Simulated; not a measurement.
Data:

```
CELL_PARAMETERS angstrom
      4.00798     0.00000     0.00000
      0.00000     3.81760     7.65197
      0.00000    -3.81760     7.65197
ATOMIC_POSITIONS crystal
  K  0.00000 0.95056 0.53170
  K  0.00000 0.53170 0.95056
  Nb 0.50000 0.56849 0.56849
  Nb 0.50000 0.02939 0.02939
  O  0.00000 0.55721 0.55721
  Se 0.00000 0.92832 0.92832
  Se 0.50000 0.18882 0.18882
  O  0.50000 0.68546 0.68546
  O  0.50000 0.28264 0.77740
  O  0.50000 0.77740 0.28264
```

No spin polarisation.

Method: r2SCAN/PAW, no spin-orbit coupling, earlier PAW set. Γ-centred 8×5×5 mesh, Fermi–Dirac width 0.05 eV.

Task: Predict the band gap and gap character.

Result: The band gap comes out as 1.40 eV. The gap character (in this cell's own zone, which can be folded) is indirect, Γ → T–Y (33 % along).

Each cell is one ordered arrangement of few atoms, which overstates ordering effects compared with a random alloy. Stability against distortions was not tested. The cell was made from KNbO3 by this change: x(Se) = 0.333, 10 atoms, Amm2. Many cubic perovskites are stable only at high temperature; tilts and polar distortions were not tested. Under x(Se) = 0.333, 10 atoms, Amm2 the cell changed shape so far that it is another structure.
